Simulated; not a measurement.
Start from GaN in the zinc blende structure (space group F-43m, No. 216; a = 4.498 Å).

Calculations: Kohn–Sham DFT with the r2SCAN functional, run with PAW and 500 eV plane waves, scalar-relativistic without spin-orbit coupling, earlier PAW set.

Base values:

The electron mass is 0.17 mₑ (at Γ) and the band gap comes out as 2.17 eV. The gap character is direct at Γ.

Modification: every N is replaced by F, then cell and atoms are relaxed.

### Question
What does the calculation give for the electron mass, band gap and gap character after the change?

### Answer
The electron mass goes from 0.17 mₑ (at Γ) to 0.34 mₑ along k, 0.68 mₑ across (at X); the band gap increases by 0.04 eV, from 2.17 eV to 2.21 eV; the gap character changes from direct at Γ to indirect, from W to X, though only just: the smallest direct gap, at X, is also 2.21 eV when rounded.

Effective masses come from finite differences of ±0.01 Å⁻¹. Along k means along the line from Γ to the band edge. Stability against distortions was not tested. As relaxed here, GaF is a hypothetical phase, not in the database extracts checked. This is not the structure that GaN has at room temperature and ambient pressure.
